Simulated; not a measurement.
Input and output of a self-consistent single point for Cu (Fm-3m, 1 atom in the cell) (unnamed code).

Level of theory: PBE (plane waves, PAW; the unnamed code).

```
CELL_PARAMETERS angstrom
      0.00000     1.81042     1.81042
      1.81042     0.00000     1.81042
      1.81042     1.81042     0.00000
ATOMIC_POSITIONS crystal
  Cu 0.00000 0.00000 0.00000
```

Reference input (self-consistent single point, DFT, PBE, plane waves, default PAW files): basis.ecutwfc = 30.9 Ry; kpoints.mp_grid.grid = 16 16 16; hamiltonian.xc = pbe; hamiltonian.pseudopotentials = {kind: paw} (the program's default PAW files); scf.occupations.method = gaussian; scf.occupations.width = 0.0073 Ry. This run's input differs from it in these lines:

Unnamed-code input:
```diff
@@ -10,3 +10,3 @@
 kpoints:
-  mp_grid: { grid: [16, 16, 16] }
+  mp_grid: { grid: [8, 8, 8] }
 hamiltonian:
@@ -15,3 +15,3 @@
 scf:
-  occupations: { method: gaussian, width: 0.0073 Ry }
+  occupations: { method: tetrahedron }
 output:
```

Log, with long lists cut:

```
SCF iter   1: F=—  HF=-6625.181741 eV  |F-HF|=—  |Δ(HF+E_count)|=         —  Δρ=9.38e-4  dr2=3.62e-5  ethr=1.77e-3  ⟨swp⟩=5.0  Hψ=2083  notcnv=0
all-band conjugate gradients solve this SCF's bands
preconditioner: auto → none
SCF iter   2: F=—  HF=-6625.181839 eV  |F-HF|=—  |Δ(HF+E_count)|=   9.82e-5  Δρ=1.02e-3  dr2=6.20e-5  ethr=1.90e-7  ⟨swp⟩=3.1  Hψ=1168  notcnv=0  defer=3
SCF iter   3: F=—  HF=-6625.181856 eV  |F-HF|=—  |Δ(HF+E_count)|=   1.65e-5  Δρ=2.90e-4  dr2=2.03e-6  ethr=1.90e-7  ⟨swp⟩=2.1  Hψ=682  notcnv=0  defer=3
SCF iter   4: F=—  HF=-6625.181864 eV  |F-HF|=—  |Δ(HF+E_count)|=   8.30e-6  Δρ=6.82e-5  dr2=2.66e-7  ethr=1.07e-8  ⟨swp⟩=2.3  Hψ=700  notcnv=0  defer=3
SCF iter   5: F=-6625.181862 eV  HF=-6625.181862 eV  |F-HF|=1.12e-8  |Δ(HF+E_count)|=   1.93e-6  Δρ=3.14e-6  dr2=2.09e-10  ethr=5.26e-10  ⟨swp⟩=4.2  Hψ=1354  notcnv=0
the band table was not solved further: it holds the bands as the self-consistency loop left them (on a frozen-density pass, as that pass's own solve left …
SCF 1 converged in 5 iterations: F = -6625.181862 eV  dr2 = 2.09e-10
Stability not checked (fill_not_monotonic)
Free energy (F): -6625.181862 eV
Internal energy: -6625.181920 eV  (E = F + TS)
E sigma→0 (E₀):  -6625.181862 eV
Entropy (-TS):   0.000058 eV (0.058 meV/atom)
Fermi energy:    16.767827 eV
--- Forces (eV/Å), atoms counted from 1 ---
  atom   1  Cu    -0.00000000     0.00000000    -0.00000000
--- Stress (GPa, compression-positive) ---
        0.898127       0.000000       0.000000
        0.000000       0.898127       0.000000
        0.000000       0.000000       0.898127
  P = ⅓ Tr σ = 0.8981 GPa (8.981 kbar)
  The stress holds the Pulay correction. Without it, at fixed plane waves, as pw.x and ABINIT print it: P = 0.7771 GPa
```

The run converged in 5 iterations. Against the reference run the free energy falls by 6.9 meV/atom and the pressure goes from 1.14 to 0.90 GPa. Both shifts are numerical, from the coarser mesh and the change of occupation method together. With tetrahedron occupations in a metal, the printed stress need not agree with the energy, so a smearing scheme is the better choice for pressures.

The starting cell has typed, rounded lattice constants, without a prior relaxation at this level. Its lattice was rescaled by up to half a per cent. Spin polarisation is off. The unnamed code's pressure includes its estimate of the finite-basis (Pulay) stress.
